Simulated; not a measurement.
GaAs under load (space group I-4m2), r2SCAN with spin-orbit coupling, rigid bands run with an electronic-structure code. Condition of this run: biaxial stress xx = yy = -2 GPa (compression positive) (the target of the relaxation). Band gap 0.62 eV, N_c = 2.50e17 cm⁻³ and N_v = 3.02e18 cm⁻³ at 300 K, conductivity masses along x (a = (0.00, 2.88, 2.79) Å; b = (2.88, 0.00, 2.79) Å; c = (2.88, 2.88, 0.00) Å) of 0.0518 mₑ (electrons) and 0.378 mₑ (holes). Take k_BT = 0.02585 eV.

**Question.** Find the intrinsic carrier density and the intrinsic Fermi level.

**Answer.** n_i = √(N_c N_v) exp(−E_g/2k_BT) = 8.69e17 × exp(−11.99) = 5.4e12 cm⁻³. The level lies (k_BT/2) ln(N_v/N_c) = 32 meV from mid-gap (positive towards the conduction band). Each 0.1 eV added to the gap lowers n_i by a factor of 6.9.

**Question.** What thermal injection velocity √(2k_BT/πm) limits a ballistic channel along the direction named?

**Answer.** 2.36e7 cm/s for electrons and 8.75e6 cm/s for holes, a ratio of √(m_h/m_e) = 2.70, for dilute carriers.

Rigid bands with the computed gap; masses take one relaxation time for all states.
